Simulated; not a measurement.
Reference: GaAs (P6_3mc), r2SCAN with spin-orbit coupling, rigid bands (plane waves, PAW); axes and stresses refer to this cell.

```yaml
crystal:
  lattice:
    - [3.98829, 0.00000, 0.00000]
    - [-1.99414, 3.45396, 0.00000]
    - [0.00000, 0.00000, 6.57423]
  atoms:
    - { symbol: Ga, position: [0.33333, 0.66667, 0.00053] }
    - { symbol: Ga, position: [0.66667, 0.33333, 0.50053] }
    - { symbol: As, position: [0.33333, 0.66667, 0.37447] }
    - { symbol: As, position: [0.66667, 0.33333, 0.87447] }
```

The hole mass along x is 0.32 mₑ and the band gap comes out as 0.90 eV. The electron conductivity mass is 0.074 mₑ.

| Change | hole mass along x | band gap | electron conductivity mass |
|---|---|---|---|
| biaxial stress in the c plane of -3.6 GPa (compression positive) | [?] | 0.57 eV | [?] |
| biaxial stress in the c plane of 1.2 GPa (compression positive) | 0.28 mₑ | 0.94 eV | 0.068 mₑ |
| biaxial stress in the c plane of 3.6 GPa (compression positive) | 0.24 mₑ | 0.98 eV | 0.103 mₑ |
| hydrostatic pressure of 1.2 GPa (compression positive) | 0.31 mₑ | 1.03 eV | [?] |
| uniaxial stress along c of -2.4 GPa (compression positive) | 0.25 mₑ | 0.71 eV | [?] |
| uniaxial stress along c of 4.8 GPa (compression positive) | 0.66 mₑ | 0.60 eV | 0.148 mₑ |

### Question
Complete the blanks.

### Answer

- biaxial stress in the c plane of -3.6 GPa (compression positive), hole mass along x: 0.66 mₑ
- biaxial stress in the c plane of -3.6 GPa (compression positive), electron conductivity mass: 0.145 mₑ
- hydrostatic pressure of 1.2 GPa (compression positive), electron conductivity mass: 0.138 mₑ
- uniaxial stress along c of -2.4 GPa (compression positive), electron conductivity mass: 0.057 mₑ

Masses are for dilute carriers at 300 K, harmonic means over directions unless an axis is named. Stresses and pressures are the targets of the relaxation.  The structure type is held under load, also where the real crystal would transform.

GaAs (P6_3mc) is not the form stable at room temperature and pressure; it is a metastable, high-pressure, high- or low-temperature or hypothetical form.
